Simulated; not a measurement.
Consider AlN in the zinc blende structure (space group F-43m, No. 216).

```
AlN
1.0
    0.00000     2.20159     2.20159
    2.20159     0.00000     2.20159
    2.20159     2.20159     0.00000
Al N
1 1
Direct
  0.00000   0.00000   0.00000
  0.25000   0.25000   0.25000
```

Cartesian axes are those of the cell as printed.

Level of theory: DFT with PBE, PAW potentials and a 420 eV plane-wave cutoff, no spin-orbit coupling.

Strains are applied to the cell and any free atomic positions relax.

One change was made to it. Results:

```json
[
 {"quantity": "band gap", "base": "3.31 eV", "after": "3.24 eV"},
 {"quantity": "electron mass", "base": "0.53 mₑ along k, 0.33 mₑ across (at X)", "after": "0.50 mₑ along k, 0.33 mₑ across (at X)"}
]
```

Task: Which change produced these results?
A. uniaxial strain ε_zz = −2.50 %
B. uniaxial strain ε_zz = +1.00 %
C. uniaxial strain ε_zz = −1.50 %
D. uniaxial strain ε_zz = −0.50 %
E. uniaxial strain ε_zz = +0.50 %

Result: C, uniaxial strain ε_zz = −1.50 %. For comparison, the band gap in the other runs: uniaxial strain ε_zz = +1.00 % gives 3.28 eV; uniaxial strain ε_zz = −0.50 % gives 3.29 eV; uniaxial strain ε_zz = −2.50 % gives 3.19 eV; uniaxial strain ε_zz = +0.50 % gives 3.30 eV.

Effective masses come from finite differences of ±0.01 Å⁻¹. Along k means along the line from Γ to the band edge. Whether these cells are dynamically stable was not tested. This is not the structure that AlN has at room temperature and ambient pressure.
